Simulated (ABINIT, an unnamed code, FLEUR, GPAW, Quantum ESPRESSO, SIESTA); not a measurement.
**WBr6 (R-3, 7 atoms in the cell) computed with different codes at matched settings**

Self-consistent single point.

```
WBr6
1.0
    3.28023     1.89385     5.96551
   -3.28023     1.89385     5.96551
    0.00000    -3.78769     5.96551
W Br
1 6
Direct
  0.00000   0.00000   0.00000
  0.22963   0.61674   0.91560
  0.77037   0.38326   0.08440
  0.91560   0.22963   0.61674
  0.08440   0.77037   0.38326
  0.61674   0.91560   0.22963
  0.38326   0.08440   0.77037
```

Shared settings, as the unnamed code writes them: kpoints.mp_grid.grid = 1 1 1; scf.occupations.method = fermi_dirac; scf.occupations.width = 0.01 eV. Potentials and cutoffs stand in the table.

```csv
code,model,pressure (GPa),largest force (eV/Å),cutoff
unnamed code,"LDA (PW92), PAW files made with PBE",-0.48,0.439,420 eV
Quantum ESPRESSO,"LDA (PW92), PseudoDojo standard norm-conserving (LDA) pseudopotentials",-0.58,0.465,70 Ry
ABINIT,"LDA (PW92), norm-conserving pseudopotentials (PseudoDojo nc-sr-04 LDA standard)",-0.58,0.465,35 Ha
GPAW,"LDA (Perdew-Wang 92), GPAW PAW datasets LDA (gpaw-data 1.0.1)",-0.46,0.433,550 eV
SIESTA,"LDA PW92, numerical atomic orbitals DZP, PseudoDojo LDA standard norm-conserving potentials (rewritten from UPF to PSML)",-2.42,0.292,grid 350 Ry
FLEUR,"LDA (Perdew-Zunger), all-electron FLAPW (FLEUR), scalar-relativistic valence",–,0.385,Kmax 3.6 1/bohr
```

A dash marks a value that a program does not give, or that is left out as unsure.

On the unnamed code's run: spin-orbit coupling is off.

The spread over the programs that give each value: pressure within 1.96 GPa; largest force within 0.173 eV/Å.

SIESTA uses small atom-centred bases, whose incompleteness enters pressures, forces and empty levels differently from a plane-wave cutoff. FLEUR treats all electrons, but the usual bases taken here (sphere radii, linearisation, local orbitals, empty states) were not tested for convergence, so the values are no reference for the others. The unnamed code's pressure is given at a fixed set of plane waves, as the other plane-wave codes print theirs. In the pressure, SIESTA (by 1.88) lies more than 1 GPa from the median of the plane-wave programs. In the force vectors, SIESTA (by 0.297) and FLEUR (by 0.084) lie more than 0.08 eV/Å from the median of the plane-wave programs.

On the base mesh (3 3 3) the same programs gave: the unnamed code pressure -2.48 GPa, gap on the mesh 0.862 eV; Quantum ESPRESSO pressure -2.58 GPa; ABINIT pressure -2.58 GPa; GPAW pressure -2.46 GPa; SIESTA pressure -4.87 GPa.

The values differ from the base mesh's, so the mesh still matters here: the table compares the programs at equal settings.

The starting cell comes from a database of computed structures (which also holds hypothetical and non-ambient phases and stackings), without a prior relaxation at this level.

Left out of this page: CP2K (on another mesh); Elk (unsound by tests on forces, stress, charge or solver warnings).

Keys are those of the unnamed code.
